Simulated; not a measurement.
## Band edges of zincblende InP (F-43m) under uniaxial stress along [111]

Cell and atoms are relaxed with PBEsol to each stress (compression positive); bands and masses by PBE with spin-orbit coupling, rigid bands (plane waves, PAW). Strains are changes of length against the unloaded cell.

```
CELL_PARAMETERS angstrom
      0.00000     2.93899     2.93899
      2.93899     0.00000     2.93899
      2.93899     2.93899     0.00000
ATOMIC_POSITIONS crystal
  In 0.00000 0.00000 0.00000
  P  0.25000 0.25000 0.25000
```

```csv
stress (GPa),strain [111] (%),strain [1−10] (%),gap (eV),mean mₑ*
-5.00,4.78,-1.00,0.302,-
-3.00,2.83,-0.62,0.456,0.057
-1.00,0.94,-0.21,0.586,0.062
0,0,0,0.641,0.064
1.00,-0.93,0.23,0.630,0.066
3.00,-2.83,0.70,0.577,0.069
```

[111] is the direction of the load; [11−2] strains as [1−10]. Masses are conductivity masses at 300 K in electron masses, harmonic means over x, y and z.

From the two loads next to zero, find the Young modulus and the ratio of transverse to axial strain.

Between -1.00 and 1.00 GPa the strain along [111] changes by -1.87 % and that along [1−10] by 0.44 %. The modulus is 2.00/0.0187 = 107 GPa and the ratio of the strains 0.24 (PBEsol, atoms relaxed).

How fast does the gap move on either side of zero load?

Under tension, (0.586 − 0.641) eV over -1.00 GPa = 55 meV/GPa, or about -5.9 eV per unit strain; under compression, (0.577 − 0.641) eV over 3.00 GPa = -21 meV/GPa, or about 2.3 eV per unit strain. The two slopes part by 76 meV/GPa; gaps are resolved to about 0.01 eV, which allows 13 meV/GPa, so they differ, even in sign: the gap has a turning point near zero load.

Masses are those of dilute carriers in rigid bands with one relaxation time, without polarons. Third decimals of gaps are kept for the arithmetic. Every relaxation keeps the zincblende phase (space group R3m under this load), so a transition, a distortion that breaks the symmetry or fracture can't show.
